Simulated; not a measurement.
Levels about the gap of amorphous Al$_{32}$O$_{48}$ (80 atoms in a cell of 912 Å³, 2.97 g/cm³; zone centre alone, so wide bands show as single levels with stretches between that a denser mesh fills), at the geometry that PBE relaxed, where it gives 0.0 GPa on a denser mesh. The participation number counts the atoms over which a state spreads; weights are charges in smoothed Voronoi cells. The levels come from a single point, so bond lengths are those of that geometry. Method of the levels: PBE, scalar-relativistic without spin-orbit coupling. Sampling: the zone centre alone; Fermi-Dirac width 0.02 eV; no spin polarisation. At PBE the levels at the filled edge of the gap are localised (band-tail or defect states), and the nearest spread-out levels lie 4.1 eV apart at the zone centre.

A CHGNet melt-quench gave the starting glass, which DFT then relaxed. O atoms were pushed apart under 1.9 Å during the dynamics, to hinder bonds among them. The hot cell started wider than the set density and was brought back towards it in steps. It is the lowest in DFT energy of 2 quenches. It is a model cell: composition and starting density were chosen by hand, and all elements were melted together. No dispersion term was used. A short ab initio anneal came between quench and relaxation. Its density started from a set value of 2.90 and ended at 2.97 g/cm³. Cooling (nominally 280 K/ps over its main leg) ran many orders faster than in experiment, which tends to leave more defects and strain. A cell of this size samples the disorder only roughly. Volume and shape were free in the relaxation.

| E - E(highest filled), eV | filling | participation number | largest on | weight O | weight Al |
|---|---|---|---|---|---|
| -0.53 | filled | 15.0 | O, 3 neighbours | 0.95 | 0.05 |
| -0.50 | filled | 14.4 | O, 3 neighbours | 0.95 | 0.05 |
| -0.41 | filled | 9.1 | O, 3 neighbours | 0.95 | 0.05 |
| -0.27 | filled | 4.9 | O, 2 neighbours | 0.95 | 0.05 |
| -0.18 | filled | 4.0 | O, 3 neighbours | 0.95 | 0.05 |
| -0.10 | filled | 2.6 | O, 2 neighbours | 0.95 | 0.05 |
| 0.00 | filled | 2.9 | O, 2 neighbours | 0.95 | 0.05 |
| 3.53 | empty | 73.4 | Al, 4 neighbours | 0.60 | 0.40 |
| 5.50 | empty | 29.2 | Al, 4 neighbours | 0.62 | 0.38 |
| 5.68 | empty | 40.4 | Al, 4 neighbours | 0.63 | 0.37 |
| 5.72 | empty | 44.3 | Al, 4 neighbours | 0.60 | 0.40 |
| 5.96 | empty | 52.3 | O, 3 neighbours | 0.63 | 0.37 |
| 6.08 | empty | 57.8 | O, 3 neighbours | 0.63 | 0.37 |
| 6.24 | empty | 53.0 | O, 3 neighbours | 0.64 | 0.36 |

Most localised among these is the filled level at -0.10 eV, on a O atom, which has 2 neighbours (Al 1.69 Å, Al 1.70 Å).
